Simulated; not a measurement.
Given:

Host crystal: zinc-blende InP, with a band gap (PBE, scalar-relativistic without spin-orbit coupling).

End structure of SiH3 on the 1x1 (110) surface of zinc-blende InP (cut with top plane In + P), one in a 2x1 cell, started at the site 'hollow P':

```
CELL_PARAMETERS angstrom
      8.42871     0.00000     0.00000
      0.00000     5.96000     0.00000
      0.00000     0.00000    27.50000
ATOMIC_POSITIONS crystal
  In 0.25000 0.55028 0.36260
  In 0.75000 0.55028 0.36260
  P  0.00000 0.76054 0.33871
  P  0.50000 0.76054 0.33871
  In 0.00000 0.97719 0.42064
  In 0.50000 0.97719 0.42064
  P  0.25000 0.22817 0.42353
  P  0.75000 0.22817 0.42353
  In 0.25168 0.47889 0.50100
  In 0.74920 0.48128 0.50002
  P  0.00082 0.73301 0.49970
  P  0.49982 0.73439 0.49991
  In 0.00515 0.98891 0.57557
  In 0.49246 0.96715 0.57953
  P  0.25297 0.23648 0.57876
  P  0.74579 0.22315 0.57597
  In 0.27622 0.47871 0.65844
  In 0.73172 0.53926 0.63700
  P  0.00518 0.71742 0.65052
  P  0.50346 0.77333 0.66411
  Si 0.96908 0.94453 0.71502
  H  0.12605 0.03526 0.73097
  H  0.86394 0.13847 0.70212
  H  0.89440 0.81897 0.75606
```

Slab: 24 atoms, 8.9 Å thick at the start under the adsorbate (thin: gaps and levels are the slab's own); k 3x4x1, smearing 0.01 eV, dipole-corrected; single point; no symmetry held, on the structure that PBE left; spin-polarised, ending with about 1.0 μB a cell; orders that need a larger cell were not tried, no spin-orbit, no U, no dispersion correction. The program's check for a lower electronic state was not made. At the end it is bonded to P. In PBE it is, or lies within 0.03 eV of, the lowest of the starts that converged; the order may differ at this level.

A negative adsorption energy means that the adsorbate is more stable on the surface than in its reference.

**Question.** What adsorption energy against SiH4(g) − ½ H2(g) at the same level does r2SCAN, at the PBE geometry and the start's symmetry give?

**Answer.** -1.71 kcal/mol

**Question.** Estimate the change of the step from the bottom to the top vacuum level, against the clean slab that r2SCAN, at the PBE geometry and the start's symmetry returns for this input.

**Answer.** -0.31 eV
